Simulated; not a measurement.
(ZnS)6/(ZnSe)6 zinc blende (001) superlattice on ZnSe -2.0%, space group P-4m2.

```xyz
24
Lattice="3.9729 0.0000 0.0000 0.0000 3.9729 0.0000 0.0000 0.0000 33.2895" Properties=species:S:1:pos:R:3 pbc="T T T"
Zn     0.0000     0.0000     0.0939
S      1.9864     0.0000     1.4068
Zn     1.9864     1.9864     2.7184
S      0.0000     1.9864     4.0274
Zn     0.0000     0.0000     5.3364
S      1.9864     0.0000     6.6454
Zn     1.9864     1.9864     7.9543
S      0.0000     1.9864     9.2632
Zn     0.0000     0.0000    10.5723
S      1.9864     0.0000    11.8813
Zn     1.9864     1.9864    13.1903
S      0.0000     1.9864    14.5019
Zn     0.0000     0.0000    15.8147
Se     1.9864     0.0000    17.2781
Zn     1.9864     1.9864    18.7399
Se     0.0000     1.9864    20.2046
Zn     0.0000     0.0000    21.6693
Se     1.9864     0.0000    23.1341
Zn     1.9864     1.9864    24.5991
Se     0.0000     1.9864    26.0640
Zn     0.0000     0.0000    27.5288
Se     1.9864     0.0000    28.9935
Zn     1.9864     1.9864    30.4582
Se     0.0000     1.9864    31.9200
```

These are PBE (plane waves to 420 eV, PAW) values and carry that method's errors. Scalar-relativistic, without spin–orbit coupling; PBE gaps are too small against experiment. Its k-point mesh 6×6×1, Fermi–Dirac width 0.01 eV.

List the levels next to the gap at Γ of this cell's own (folded) zone, from the top of the valence band (the table ends after a fixed count of bands, which can cut a degenerate set).


| band | E − E_v (eV) |
|---|---|
| v4 | -0.256 |
| v3 | -0.174 |
| v2 | 0.000 |
| v1 | 0.000 |
| c1 | 1.349 |
| c2 | 2.095 |
| c3 | 2.112 |
| c4 | 2.959 |
